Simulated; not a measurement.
```
CELL_PARAMETERS angstrom
      3.75491     0.00000     0.00000
      0.00000     3.75491     0.00000
      0.00000     0.00000    32.17772
ATOMIC_POSITIONS crystal
  La 0.00000 0.00000 0.00084
  N  0.50000 0.50000 0.99226
  La 0.50000 0.50000 0.08463
  N  0.00000 0.00000 0.07952
  La 0.00000 0.00000 0.16702
  N  0.50000 0.50000 0.16187
  La 0.50000 0.50000 0.24949
  N  0.00000 0.00000 0.24615
  La 0.00000 0.00000 0.33098
  N  0.50000 0.50000 0.32970
  La 0.50000 0.50000 0.41229
  N  0.00000 0.00000 0.41357
  La 0.00000 0.00000 0.49378
  N  0.50000 0.50000 0.49712
  La 0.50000 0.50000 0.57625
  N  0.00000 0.00000 0.58141
  La 0.00000 0.00000 0.65864
  N  0.50000 0.50000 0.66375
  La 0.50000 0.50000 0.74243
  N  0.00000 0.00000 0.75101
  Sc 0.00000 0.00000 0.81759
  As 0.50000 0.50000 0.83599
  Sc 0.50000 0.50000 0.92568
  As 0.00000 0.00000 0.90729
```

Method: PBE (plane waves to 420 eV, PAW). No spin–orbit coupling. Its k-point mesh 10×10×1, Fermi–Dirac width 0.05 eV.

Task: This cell holds two materials in layers. Name them, and give its gap.

Result: A (001) superlattice of 10 layers of LaN and 2 of ScAs (both in the rock salt type), in-plane lattice that of LaN; the cell holds La10N10Sc2As2.
* **strain of bulk ScAs held on this lattice, in plane and along the normal**: -3.16 %, then +1.13 %
* **PBE gap of the superlattice by band count**: none or nearly none, so that it is metallic at this level
